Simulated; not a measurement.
Consider this model of amorphous Cu24Hf24. The frame is taken from the quench, at a set temperature of 300 K (mean kinetic temperature of the stretch 308 K), run with the CHGNet potential and a short-range wall. The volume is set by the preparation, not predicted. It is a model cell: composition and starting density were chosen by hand, and all elements were melted together. Levels lie close to the Fermi energy in this frame, and no moments were tried. The stretch lasted under a few ps.

```
CELL_PARAMETERS angstrom
      9.40847     0.00000     0.00000
      0.00000     9.40847     0.00000
      0.00000     0.00000     9.40847
ATOMIC_POSITIONS crystal
  Cu 0.59578 0.65814 0.76087
  Cu 0.00040 0.66767 0.50527
  Cu 0.92773 0.72728 0.99297
  Cu 0.75848 0.33554 0.04269
  Cu 0.29200 0.83748 0.99969
  Cu 0.10021 0.92506 0.85117
  Cu 0.36924 0.33072 0.03026
  Cu 0.82774 0.53470 0.81436
  Cu 0.78987 0.80280 0.44769
  Cu 0.35799 0.78177 0.76207
  Cu 0.20680 0.68619 0.35964
  Cu 0.73944 0.85334 0.15243
  Cu 0.40198 0.59926 0.19356
  Cu 0.15421 0.63218 0.09990
  Cu 0.59202 0.87438 0.89721
  Cu 0.59487 0.67725 0.32668
  Cu 0.34572 0.57141 0.93134
  Cu 0.08428 0.19001 0.80126
  Cu 0.74846 0.27480 0.49661
  Cu 0.84378 0.28447 0.78090
  Cu 0.40266 0.17247 0.25340
  Cu 0.17173 0.09686 0.35471
  Cu 0.26554 0.37707 0.77328
  Cu 0.19984 0.21057 0.58090
  Hf 0.67851 0.04621 0.34553
  Hf 0.63803 0.62042 0.03165
  Hf 0.83932 0.81371 0.74303
  Hf 0.54361 0.38321 0.79638
  Hf 0.22591 0.38882 0.27451
  Hf 0.59265 0.40294 0.27713
  Hf 0.10942 0.64295 0.77952
  Hf 0.20800 0.10515 0.07293
  Hf 0.02533 0.87945 0.24599
  Hf 0.66664 0.08795 0.72593
  Hf 0.00864 0.39375 0.55435
  Hf 0.38180 0.89389 0.26570
  Hf 0.71107 0.54809 0.53644
  Hf 0.88859 0.04687 0.99336
  Hf 0.35488 0.06743 0.80287
  Hf 0.90022 0.55508 0.24491
  Hf 0.46030 0.22052 0.52270
  Hf 0.03343 0.40231 0.98117
  Hf 0.93109 0.06469 0.55667
  Hf 0.37637 0.56810 0.54477
  Hf 0.57972 0.11086 0.03836
  Hf 0.93102 0.23252 0.25777
  Hf 0.52909 0.86701 0.55432
  Hf 0.19149 0.88053 0.55352
```

Calculation: PBE, scalar-relativistic without spin-orbit coupling (plane waves to 420 eV, PAW). Sampling: one k-point at (1/4, 1/4, 1/4); Fermi-Dirac width 0.1 eV; no spin polarisation. One k-point is coarse where levels lie close to the Fermi energy, as here: forces can move by some tenths of an eV/Å on a denser mesh.

### Question
What static pressure (without the ions' kinetic part) does the frame have on this sampling and cutoff?

### Answer
1.45 GPa

### Question
Give the forces on the atoms.

### Answer

```json
[
 {"atom": "Cu1", "Fx": "-1.04", "Fy": "-0.13", "Fz": "-0.32"},
 {"atom": "Cu2", "Fx": "-0.21", "Fy": "0.17", "Fz": "0.42"},
 {"atom": "Cu3", "Fx": "0.16", "Fy": "-0.01", "Fz": "0.58"},
 {"atom": "Cu4", "Fx": "-0.21", "Fy": "0.44", "Fz": "-0.10"},
 {"atom": "Cu5", "Fx": "0.43", "Fy": "-0.10", "Fz": "0.58"},
 {"atom": "Cu6", "Fx": "-0.38", "Fy": "-0.42", "Fz": "-0.30"},
 {"atom": "Cu7", "Fx": "0.37", "Fy": "0.14", "Fz": "-0.03"},
 {"atom": "Cu8", "Fx": "-0.02", "Fy": "0.32", "Fz": "0.33"},
 {"atom": "Cu9", "Fx": "0.83", "Fy": "0.69", "Fz": "-0.42"},
 {"atom": "Cu10", "Fx": "0.28", "Fy": "-0.47", "Fz": "0.22"},
 {"atom": "Cu11", "Fx": "-0.18", "Fy": "-0.73", "Fz": "-0.77"},
 {"atom": "Cu12", "Fx": "0.06", "Fy": "-0.12", "Fz": "-0.09"},
 {"atom": "Cu13", "Fx": "-0.89", "Fy": "0.18", "Fz": "-0.55"},
 {"atom": "Cu14", "Fx": "-0.08", "Fy": "0.40", "Fz": "0.22"},
 {"atom": "Cu15", "Fx": "-0.37", "Fy": "0.04", "Fz": "0.01"},
 {"atom": "Cu16", "Fx": "0.53", "Fy": "1.13", "Fz": "-0.32"},
 {"atom": "Cu17", "Fx": "0.49", "Fy": "0.10", "Fz": "-0.14"},
 {"atom": "Cu18", "Fx": "-0.33", "Fy": "-0.77", "Fz": "0.24"},
 {"atom": "Cu19", "Fx": "0.09", "Fy": "0.12", "Fz": "0.35"},
 {"atom": "Cu20", "Fx": "-0.03", "Fy": "0.16", "Fz": "-0.37"},
 {"atom": "Cu21", "Fx": "1.11", "Fy": "0.20", "Fz": "0.00"},
 {"atom": "Cu22", "Fx": "0.14", "Fy": "0.14", "Fz": "0.59"},
 {"atom": "Cu23", "Fx": "-0.36", "Fy": "0.04", "Fz": "-0.35"},
 {"atom": "Cu24", "Fx": "0.07", "Fy": "-0.58", "Fz": "-0.29"},
 {"atom": "Hf25", "Fx": "-0.23", "Fy": "0.19", "Fz": "-0.67"},
 {"atom": "Hf26", "Fx": "0.23", "Fy": "-0.23", "Fz": "0.02"},
 {"atom": "Hf27", "Fx": "-0.38", "Fy": "-0.12", "Fz": "-0.78"},
 {"atom": "Hf28", "Fx": "0.59", "Fy": "-0.37", "Fz": "0.50"},
 {"atom": "Hf29", "Fx": "-0.77", "Fy": "0.27", "Fz": "0.48"},
 {"atom": "Hf30", "Fx": "-0.32", "Fy": "-1.23", "Fz": "-0.84"},
 {"atom": "Hf31", "Fx": "0.22", "Fy": "-0.02", "Fz": "0.21"},
 {"atom": "Hf32", "Fx": "-1.42", "Fy": "0.30", "Fz": "0.14"},
 {"atom": "Hf33", "Fx": "-0.29", "Fy": "-0.16", "Fz": "-0.20"},
 {"atom": "Hf34", "Fx": "-0.05", "Fy": "0.06", "Fz": "0.07"},
 {"atom": "Hf35", "Fx": "0.07", "Fy": "0.54", "Fz": "0.26"},
 {"atom": "Hf36", "Fx": "0.35", "Fy": "-0.74", "Fz": "-0.15"},
 {"atom": "Hf37", "Fx": "0.43", "Fy": "-0.52", "Fz": "1.04"},
 {"atom": "Hf38", "Fx": "-0.07", "Fy": "0.28", "Fz": "-1.03"},
 {"atom": "Hf39", "Fx": "0.64", "Fy": "0.64", "Fz": "-0.69"},
 {"atom": "Hf40", "Fx": "-0.13", "Fy": "0.23", "Fz": "0.60"},
 {"atom": "Hf41", "Fx": "0.02", "Fy": "0.11", "Fz": "-0.42"},
 {"atom": "Hf42", "Fx": "0.35", "Fy": "-0.82", "Fz": "0.05"},
 {"atom": "Hf43", "Fx": "0.59", "Fy": "0.01", "Fz": "0.00"},
 {"atom": "Hf44", "Fx": "0.24", "Fy": "-0.73", "Fz": "0.18"},
 {"atom": "Hf45", "Fx": "-0.69", "Fy": "0.60", "Fz": "0.77"},
 {"atom": "Hf46", "Fx": "0.08", "Fy": "0.03", "Fz": "0.20"},
 {"atom": "Hf47", "Fx": "-0.14", "Fy": "0.08", "Fz": "0.50"},
 {"atom": "Hf48", "Fx": "0.25", "Fy": "0.69", "Fz": "0.27"}
]
```
(forces in eV/Å)
